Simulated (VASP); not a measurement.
# LaB6: stress against strain

LaB6 (cab6, Pm-3m, 10.070 Å³/atom and stress up to 0.06 GPa in the relaxed cell, cube axes along x, y and z) under an equal strain ε along x and y, with z held. PBEsol in VASP (plane waves, PAW), 600 eV, 12×12×12 Γ-centred mesh, Methfessel-Paxton smearing 0.10 eV; ions are relaxed within the symmetry of each strained cell, and left in the unstrained one, where the largest force is 0.024 eV/Å. Stress is positive for a compressed cell.

Here s stands for strain and y for stress xx.

| strain (%) | stress xx (GPa) |
|---|---|
| -3.00 | ? |
| -1.50 | 8.25 |
| -1.00 | 5.35 |
| 0.00 | -0.06 |
| 0.50 | -2.56 |
| 1.00 | -4.96 |
| 1.50 | -7.25 |

Taking a straight line for y over the 6 complete rows: Means: s 0.083333, y -0.205. About the means, the sum of products is -34.737 and the sum of squares of s is 6.7083; the slope is their ratio. Least squares gives y = 0.227 - 5.1783·s. Residuals (row less fit): 0.256, -0.055, -0.287, -0.198, -0.009, 0.290; standard error 0.262 (degrees of freedom: 4). The slope gives the elastic constants C11 + C12 = about 520 GPa.

### Question
Predict the withheld y at s = -3.00 from the fit, and compare with the calculation.

### Answer
y = 0.227 - 5.1783 × (-3.0) = 15.762 GPa. The calculation gives 17.75 GPa, 1.988 GPa above the prediction (8.0 % of the range of y in the table). The row lies outside the fitted rows, so this is an extrapolation. From the scatter of the fitted rows alone, a prediction at this place has a standard error of 0.421 GPa, so the miss is 4.7 times that.

A polynomial of degree 2 through the 11 other runs of the series gives 17.65 there, so most of the miss is curvature that the fit leaves out. In a metal these values are sensitive to mesh and smearing; energies are taken to zero smearing, stresses follow the free energy. For LaB6: the electron count is odd and the run is not spin-polarised, which forces a metal. Rows are the converged runs of the series near zero and its far end, less any whose ions stayed unrelaxed beside relaxed ones; series whose fitted rows scatter by over a few per cent of the range, as at a crossing or softening among them, aren't shown in this form. Most that stay on the fit to the last digits aren't either.
